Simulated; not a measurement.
**Convergence study of the plane-wave cutoff for Cr (P4/nmm, 2 atoms in the cell)**

```
CELL_PARAMETERS angstrom
      2.87136     0.00000     0.00000
      0.00000     2.87136     0.00000
      0.00000     0.00000     2.87136
ATOMIC_POSITIONS crystal
  Cr 0.00000 0.00000 0.01741
  Cr 0.50000 0.50000 0.50000
```
Moments meant for the start (each program seeds them in its own way; μB, in the order of the atoms Cr Cr): 1.5 -1.5.

Computed with PBE (plane waves, PAW).

Base settings: basis.ecutwfc = 30.9 Ry; kpoints.mp_grid.grid = 9 9 9; hamiltonian.xc = pbe; hamiltonian.pseudopotentials = {kind: paw} (the program's default PAW files); magnetization.spin_polarized = true; scf.occupations.method = fermi_dirac; scf.occupations.width = 0.0073 Ry.

The second cell is the first with its lattice scaled by 0.98.

The mesh stays at the base's, so the ladder's end is converged at best in this setting alone.

The first pressure column holds the program's estimate of the finite-basis (Pulay) stress, which hides part of the cutoff error; the other is without it.

Only quantities that move along the ladder and can be compared are tabulated.

The magnetic state is not the same in all runs (site moments differ, or a search went on to a lower state), so steps between rows are not convergence errors alone.

The count of work is k-points × plane waves × bands × iterations; it is no time. 

The starting cell has typed, rounded lattice constants, without a prior relaxation at this level. Its lattice was rescaled by up to half a per cent. One atom was moved a little off its site on purpose. The magnetic order is the one reached from the typed start; others were not searched systematically.

Steps (basis.ecutwfc): 10.7 Ry; 12.5 Ry; 14 Ry; 15.4 Ry; 16.9 Ry; 18.4 Ry; 21.7 Ry; 24.6 Ry; 27.9 Ry; 30.9 Ry; 33.8 Ry; 37.1 Ry; 41.5 Ry; 46.3 Ry; 54 Ry; 61.7 Ry; 74.2 Ry.

Q: What is the coarsest basis.ecutwfc that holds the forces within 0.005 eV/Å of the last step, with all finer ones?

A: 27.9 Ry, at 0.24 of the last step's count of work; the step before is off by 0.010 eV/Å.

Q: What is the coarsest basis.ecutwfc that holds the pressure within 0.5 GPa of the last step, with all finer ones?

A: 24.6 Ry, at 0.20 of the last step's count of work; the step before is off by 0.80 GPa.

| basis.ecutwfc | free energy less the last step's (meV/atom) | energy of the compressed cell less the first (meV/atom) | pressure (GPa) | pressure without the Pulay estimate (GPa) | largest difference of a force vector from the last step's (eV/Å) | count of work / last |
|---|---|---|---|---|---|---|
| 10.7 Ry | 39220.08 | 326.22 | -75.36 | -1603.46 | 1.417 | 0.11 |
| 12.5 Ry | 19508.99 | -383.89 | -114.95 | -928.84 | 0.460 | 0.33 |
| 14 Ry | 11281.32 | -463.84 | -42.06 | -595.27 | 1.094 | 0.078 |
| 15.4 Ry | 6390.81 | 17.76 | -13.52 | -376.02 | 0.806 | 0.091 |
| 16.9 Ry | 3431.89 | -4.26 | 3.72 | -229.24 | 0.458 | 0.10 |
| 18.4 Ry | 1696.15 | 47.30 | 2.94 | -132.19 | 0.091 | 0.12 |
| 21.7 Ry | 294.29 | 27.84 | -0.62 | -33.70 | 0.042 | 0.14 |
| 24.6 Ry | 51.22 | 18.77 | -1.62 | -8.79 | 0.010 | 0.20 |
| 27.9 Ry | 7.20 | 20.20 | -1.36 | -2.22 | 0.002 | 0.24 |
| 30.9 Ry | 3.48 | 20.06 | -1.35 | -1.44 | 0.000 | 0.26 |
| 33.8 Ry | 2.66 | 19.94 | -1.37 | -1.48 | 0.000 | 0.30 |
| 37.1 Ry | 1.55 | 19.84 | -1.39 | -1.49 | 0.000 | 0.36 |
| 41.5 Ry | 0.65 | 19.79 | -1.41 | -1.45 | 0.000 | 0.42 |
| 46.3 Ry | 0.35 | 19.74 | -1.42 | -1.43 | 0.000 | 0.45 |
| 54 Ry | 0.19 | 19.73 | -1.42 | -1.43 | 0.000 | 0.60 |
| 61.7 Ry | 0.14 | 19.73 | -1.42 | -1.43 | 0.000 | 0.78 |
| 74.2 Ry | 0.00 | 19.73 | -1.42 | -1.43 | 0.000 | 1.0 |

The energy difference between the two cells stays within 1 meV/atom of the last step's from 24.6 Ry on, the total only from 41.5 Ry on: much of the error is common to both cells and cancels.

At the lowest cutoff the pressure without the Pulay estimate lies 1600 GPa under the last step's, the usual sign of Pulay stress in an incomplete plane-wave basis.

Keys are those of the program.
